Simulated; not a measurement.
Cell and atoms of amorphous Hf35O72 on silicon (001): The first 64 atoms are the crystal; the cell repeats, so the film has two interfaces. The lateral cell is the crystal's; the film's thickness and make-up were set by hand, and it can trade atoms with the crystal's faces. Levels at the Fermi energy are partly filled.

The film was packed at random, melted and quenched on the CHGNet potential while the crystal's atoms were held, annealed with the faces free, and all was then relaxed with DFT. O atoms were pushed apart under 1.9 Å during the dynamics, to hinder bonds among them. The hot cell started wider than the set density and was brought back towards it in steps. It is the lowest in DFT energy of 8 quenches. It is a model cell: composition and starting density were chosen by hand. No dispersion term was used.

```
Hf35O72Si64
1.0
   10.94000     0.00000     0.00000
    0.00000    10.94000     0.00000
    0.00000     0.00000    23.39522
Si Hf O
64 35 72
Direct
  0.92794   0.03291   0.00360
  0.10698   0.26401   0.98514
  0.00729   0.45325   0.00920
  0.24900   0.75783   0.01645
  0.47838   0.00341   0.00646
  0.71545   0.25986   0.01202
  0.49228   0.45466   0.02292
  0.72824   0.73418   0.00980
  0.08766   0.11841   0.06111
  0.34501   0.34147   0.06857
  0.10800   0.62104   0.06337
  0.37288   0.87821   0.07172
  0.61325   0.11333   0.06697
  0.85221   0.37654   0.06735
  0.59886   0.62010   0.06633
  0.85761   0.86506   0.06086
  0.97577   0.24673   0.12213
  0.23471   0.00785   0.12118
  0.98788   0.75149   0.12271
  0.23532   0.49100   0.12120
  0.48875   0.24044   0.12756
  0.73816   0.98623   0.12355
  0.48534   0.74330   0.12803
  0.72957   0.50341   0.12681
  0.10104   0.37389   0.17852
  0.36354   0.11803   0.18448
  0.11805   0.87682   0.18099
  0.35656   0.61875   0.18147
  0.61092   0.37071   0.18588
  0.85843   0.12191   0.18093
  0.61385   0.86827   0.18447
  0.86075   0.63018   0.18302
  0.99447   0.00885   0.23812
  0.23228   0.25211   0.23395
  0.98528   0.50182   0.23937
  0.24282   0.75053   0.24060
  0.49483   0.99603   0.24232
  0.74127   0.24523   0.24291
  0.47878   0.49719   0.24118
  0.74229   0.75357   0.24536
  0.11903   0.13417   0.29770
  0.34364   0.37534   0.29428
  0.11550   0.62452   0.29560
  0.37830   0.86705   0.30072
  0.61764   0.12224   0.30149
  0.86748   0.37595   0.29981
  0.61015   0.62270   0.29832
  0.86546   0.89490   0.29669
  0.99900   0.26234   0.36105
  0.26319   0.01558   0.35056
  0.99647   0.76289   0.34590
  0.22777   0.49845   0.35932
  0.47588   0.25150   0.34636
  0.75060   0.01349   0.36529
  0.50026   0.74692   0.36427
  0.73554   0.49389   0.35770
  0.07153   0.42928   0.42750
  0.40875   0.10699   0.41157
  0.14417   0.87175   0.39648
  0.40422   0.57479   0.40497
  0.55454   0.41444   0.39720
  0.88029   0.14319   0.42553
  0.67755   0.83248   0.41014
  0.81521   0.68436   0.37406
  0.99385   0.55067   0.53594
  0.27136   0.10938   0.70913
  0.20931   0.25017   0.82531
  0.53215   0.02917   0.63615
  0.71492   0.89366   0.91403
  0.90710   0.17596   0.91189
  0.46830   0.58092   0.76973
  0.11704   0.82222   0.51366
  0.71164   0.02734   0.77641
  0.81622   0.76364   0.53760
  0.05146   0.70036   0.94456
  0.14959   0.03011   0.93988
  0.35645   0.26633   0.94805
  0.94366   0.26789   0.77507
  0.07395   0.27815   0.58698
  0.34266   0.79198   0.62431
  0.52434   0.46372   0.62258
  0.00829   0.72444   0.67651
  0.88071   0.99264   0.62407
  0.64692   0.75840   0.67406
  0.07598   0.57934   0.79851
  0.12695   0.13522   0.45018
  0.49525   0.28621   0.73957
  0.78764   0.60216   0.91882
  0.43333   0.02504   0.85748
  0.02025   0.96980   0.78114
  0.79192   0.71270   0.79304
  0.64267   0.31256   0.86368
  0.78061   0.28571   0.63614
  0.28537   0.51541   0.54172
  0.20649   0.43097   0.69715
  0.46466   0.23743   0.50993
  0.32660   0.55921   0.90102
  0.27156   0.79288   0.76058
  0.75263   0.40154   0.50022
  0.81563   0.27355   0.83822
  0.44448   0.17108   0.67647
  0.03839   0.25004   0.85811
  0.26370   0.59123   0.77283
  0.35052   0.97145   0.66134
  0.35975   0.08377   0.98004
  0.07885   0.95872   0.45099
  0.06148   0.56061   0.70893
  0.06865   0.76459   0.77690
  0.09705   0.39465   0.77657
  0.87134   0.33959   0.70479
  0.40285   0.36743   0.56447
  0.44144   0.63141   0.84892
  0.61876   0.34974   0.67953
  0.96519   0.71448   0.49069
  0.63182   0.94150   0.71230
  0.83061   0.72025   0.70856
  0.66056   0.36082   0.57292
  0.89768   0.58258   0.82736
  0.53699   0.41543   0.80131
  0.14721   0.62054   0.87998
  0.69980   0.83001   0.48114
  0.40981   0.46320   0.69586
  0.37746   0.11714   0.78632
  0.27098   0.12849   0.88667
  0.49821   0.21155   0.89311
  0.42439   0.45377   0.95648
  0.34499   0.87922   0.83156
  0.42516   0.73950   0.71771
  0.95587   0.53128   0.94922
  0.83938   0.88940   0.80130
  0.54507   0.95444   0.94566
  0.25681   0.86937   0.56154
  0.61132   0.96581   0.84343
  0.19513   0.75792   0.67473
  0.94663   0.66245   0.60256
  0.71713   0.10915   0.63762
  0.62231   0.18888   0.78358
  0.93872   0.17081   0.61897
  0.57559   0.36541   0.46805
  0.31213   0.67168   0.96723
  0.90923   0.37951   0.56618
  0.95440   0.90819   0.55669
  0.51149   0.10567   0.55972
  0.67742   0.47253   0.89894
  0.63188   0.66319   0.75640
  0.10337   0.15037   0.76354
  0.97687   0.91789   0.68601
  0.21077   0.77706   0.44098
  0.59414   0.35076   0.00365
  0.69877   0.73302   0.86990
  0.15562   0.44864   0.61043
  0.31354   0.19951   0.46224
  0.90680   0.77398   0.91636
  0.38615   0.60604   0.60039
  0.75953   0.84778   0.61380
  0.12418   0.15411   0.53263
  0.17619   0.24740   0.66107
  0.13048   0.40926   0.50050
  0.30026   0.30530   0.75010
  0.28106   0.37903   0.87908
  0.80319   0.25283   0.46072
  0.15684   0.64573   0.54136
  0.16113   0.85010   0.97045
  0.88050   0.09635   0.75682
  0.79552   0.57593   0.52040
  0.63121   0.60444   0.63101
  0.74377   0.24243   0.94122
  0.05984   0.99503   0.86622
  0.52360   0.84443   0.61815
  0.19367   0.95543   0.74575
  0.37649   0.56516   0.47455
```

All values below come from PBE, scalar-relativistic without spin-orbit coupling (plane waves to 420 eV, PAW). Sampling: a 2×2×1 Γ-centred mesh; Fermi-Dirac width 0.05 eV; no spin polarisation. On the 2D mesh stress components reach 1.2 GPa and force components 0.39 eV/Å. The crystal spans z = 23.0 to 10.0 Å across the cell's face (c = 23.4 Å).

The simulated quench (nominally 960 K/ps over its main leg) is rapid and tends to freeze in more defects than a deposited or slowly cooled glass has. A cell of this size samples the disorder only roughly.

log10 of the states by slice (weights in the atoms' Voronoi cells, binned by the atoms' height, so the column that reads 0 at every energy is a slice without atoms, not a real lack of states; states per eV and 1 Å slice, plus 0.01; Gaussian width 0.15 eV), x = z in Å, y = E - EF in eV:

```
|88909986888998988988897|
|88808886888898988988897|
|88808886888887988998897|
|88808886888887988988897|
|88808886888887988988897|
|88808886888887888988897|
|88808886888876778888797|
|77707785877766657777786|
|77707775777765545656686|
|66606674777654322434575|
|55505664766542211223453|
|54404554654421101334563|
|65504553554310101445664|
|77606663665331101224665|
|87707665676431101225676|
|77707776786542100124566|
|78707776786553101113566|
|78808886886643101224566|
|78808886886542101214566|
|88808886886542101214566|
|89908886876542211224576|
|78808886876542211224566|
|78808886877543332325566|
|78808886877664676657566|
|78808886877786898879776|
|88808886878888999989877|
|78808886878898999989987|
|78808886878898999989988|
|78707886778898999989988|
|77707776779898999989998|
|87707775779998999989998|
|77707775779998999989998|
|77707775779998999989997|
|87707775779898999989997|
|87707775778898999989998|
```
Scale: ten equal steps from -2.000 (start of '0') to 1.089 (end of '9'), in the order '0123456789'; x runs from 0.509 to 22.9, y from -6.00 (bottom) to 2.50 (top).

The cell has no gap at the Fermi energy: the map shows states there throughout the crystal's slices, and far fewer in the middle of the film. The map alone doesn't tell interface states from the crystal's own band edges, so no band offsets are read from this model.
